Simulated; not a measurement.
**rock-salt LiF: the defect Ca_Li**

Computed with PBE, PAW (plane waves to 420 eV). A 2×2×2 supercell of 64 sites was used; the energies come from a 2×2×2 shifted sampling of its zone. Site at the start: the Li site. Charged cells carry a point-charge image correction with potential alignment at far atoms. Dielectric constants: PBE linear response of the host. Host gap at this level: 8.83 eV. These values are not converged in cell size to better than tenths of an eV. The semilocal functional narrows the gap, so deep levels can fall outside it. Spin–orbit coupling is left out. Each state is the lowest found from its start.

Formation energies E_f are given with the Fermi level at the valence-band maximum. Chemical conditions: F-rich (Δμ(Li) = -5.89 eV, Δμ(Ca) = -11.76 eV, bounded by fluorite; only phases computed here count, gases as isolated molecules at 0 K); Li-rich (Δμ(Li) = 0.00 eV, Δμ(Ca) = -0.061 eV, bounded by Li2Ca (P6_3/mmc); only phases computed here count, gases as isolated molecules at 0 K). Reference phases: Ca: fcc Ca, Li: bcc Li.

```json
[
 {"charge": "+1", "moment (μB)": "not spin-polarised", "point group": "Oh", "largest move off a lattice site (Å)": "0.15", "image correction with alignment (eV)": "0.64", "E_f, F-rich (eV)": "1.38", "E_f, Li-rich (eV)": "-4.43"},
 {"charge": "0†", "moment (μB)": "1.0", "point group": "–", "largest move off a lattice site (Å)": "0.42", "image correction with alignment (eV)": "0.00", "E_f, F-rich (eV)": "9.63", "E_f, Li-rich (eV)": "3.82"},
 {"charge": "−1†", "moment (μB)": "not spin-polarised", "point group": "–", "largest move off a lattice site (Å)": "0.60", "image correction with alignment (eV)": "-0.14", "E_f, F-rich (eV)": "–", "E_f, Li-rich (eV)": "–"}
]
```

† Not settled in this cell, so no level is given: charge 0: carriers not clearly localised; charge −1: carriers not clearly localised.

Point groups are those of the whole cell at tolerances of 0.03 and 0.1 Å ("near" where only the looser one holds); none is given for unsettled states.

All states together cost very roughly 40 core-minutes.
